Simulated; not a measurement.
Data:

```yaml
crystal:
  lattice:
    - [0.00000, 2.97977, 2.97977]
    - [2.97977, 0.00000, 2.97977]
    - [2.97977, 2.97977, 0.00000]
  atoms:
    - { symbol: P, position: [0.75000, 0.75000, 0.75000] }
    - { symbol: In, position: [0.00000, 0.00000, 0.00000] }
```

No spin polarisation.

Electron doping at 1.0×10^22 cm⁻³ (0.529 per cell), with a uniform compensating background at fixed cell and a 300 K Fermi–Dirac width.

The values are results of PBE, no spin-orbit coupling, not measurements. Γ-centred 22×22×22 mesh, Fermi–Dirac width 0.0259 eV.

Task: Predict the gap character, Fermi level from band edge and gap between the host's bands.

Result: The gap character is direct at Γ. The Fermi level relative to the doped band's edge (positive inside the band; to 0.05 eV) comes out as +1.85 eV and the gap between the host's bands is 0.35 eV.

Charged cell with a jellium background: band edges are those of the host's band count, and energies are not comparable with the neutral cell. Gaps are Kohn–Sham eigenvalue differences; semilocal functionals usually give less than the measured gap. Relaxations keep the symmetry of their start, so a distortion to a lower symmetry or another phase is not found.
